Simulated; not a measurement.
# What pressure −1 GPa does to CdO

The parent structure is CdO in the rock salt structure (space group Fm-3m, No. 225; a = 4.706 Å).

Perturbation: hydrostatic tension (pressure −1 GPa).

All numbers come from r2SCAN, no SOC. k-mesh 12×12×12 (Γ-centred); smearing 0.05 eV (Fermi–Dirac).

The lattice parameter a rises by 0.020 bohr (8.893 bohr → 8.913 bohr) and the shortest interatomic distance grows by 0.010 bohr, from 4.447 bohr to 4.457 bohr. The enthalpy H = E + PV relative to the base's energy comes out as -0.08 eV/atom and the band gap falls by 0.015 eV, from 0.10 eV to 0.08 eV (uncertain: the Fermi level lies in a band; both cells).

Final structure:

```
CdO
1.0
    0.00000     2.35839     2.35839
    2.35839     0.00000     2.35839
    2.35839     2.35839     0.00000
O Cd
1 1
Direct
  0.00000   0.00000   0.00000
  0.50000   0.50000   0.50000
```

Cost of the whole job for the changed cell (relaxation, final SCF and bands): roughly 12 core-seconds.

Load acts through the strain it causes; cell and atoms are relaxed under it. No phonon test of stability was made. A zero or small gap of CdO can be the functional's error rather than a property of the material.
